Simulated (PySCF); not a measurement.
PySCF 2.14.0, CAM-B3LYP/def2-svp: acene of 3 rings, 24 atoms. The geometry is a generated start, not checked to be a minimum at this level.

```python
import time
import numpy
from pyscf import lib
from pyscf import gto, scf, dft, mp, cc, sgx
lib.logger.TIMER_LEVEL = 4
t0 = time.perf_counter()

mol = gto.M(
    atom='''
C     -3.69000000     0.71014000     0.00000000
C     -3.69000000    -0.71014000     0.00000000
C     -2.46000000     1.42028000     0.00000000
C     -2.46000000    -1.42028000     0.00000000
C     -1.23000000     0.71014000     0.00000000
C     -1.23000000    -0.71014000     0.00000000
C     -0.00000000     1.42028000     0.00000000
C     -0.00000000    -1.42028000     0.00000000
C      1.23000000     0.71014000     0.00000000
C      1.23000000    -0.71014000     0.00000000
C      2.46000000     1.42028000     0.00000000
C      2.46000000    -1.42028000     0.00000000
C      3.69000000     0.71014000     0.00000000
C      3.69000000    -0.71014000     0.00000000
H     -2.46000000    -2.50528000     0.00000000
H     -0.00000000    -2.50528000     0.00000000
H      2.46000000    -2.50528000     0.00000000
H      4.62964000     1.25264000     0.00000000
H      4.62964000    -1.25264000     0.00000000
H     -4.62964000     1.25264000     0.00000000
H     -4.62964000    -1.25264000     0.00000000
H     -2.46000000     2.50528000     0.00000000
H     -0.00000000     2.50528000     0.00000000
H      2.46000000     2.50528000     0.00000000
''',
    basis='def2-svp',
    max_memory=3000,
    verbose=4,
)
mf = dft.RKS(mol, xc='cam-b3lyp')
mf.chkfile = None
mf.kernel()
print('SCF converged:', mf.converged)
print('E(SCF) = %.10f' % mf.e_tot)
print('basis functions:', mol.nao_nr())
print('integrals held in memory:', getattr(mf, '_eri', None) is not None)
t1 = time.perf_counter()
print('wall of the SCF part: %.3f s' % (t1 - t0))
print('run ended')
```

The program reports basis functions: 246, grid points: 295736.

It runs on a single node (Arm Neoverse V2, 96 cores on 1 socket, no SMT, 1 L3 cache group).

Wall times, medians of two to five repeats, each run alone on the node (launch to exit). Processes are pinned to neighbouring cores unless said otherwise. The build: PyPI wheel: OpenMP (GNU), a bundled serial OpenBLAS 0.3.3 under its C layer, NumPy's threaded OpenBLAS held to generic ARMv8 kernels, libcint, Libxc; another build can shift the numbers. Scratch files lie in a memory file system. This build's BLAS runs threads of its own beside OpenMP's, on the same cores; «BLAS threads» counts them.

Started as
```bash
OMP_NUM_THREADS=32 OPENBLAS_NUM_THREADS=1 python -u run.py
```
(32 threads, 1 BLAS thread) it takes 26 s and 12 Fock builds (products with the orbital Hessian counted alike).

What happens to the run time with 32 threads, 32 BLAS threads?

About 29 s (2 runs within 1 %): 1.1× as long. The largest move is in the rest of the SCF (diagonalisation, DIIS): 0.21 s to 2.1 s. Change in the result: energy equal as printed.
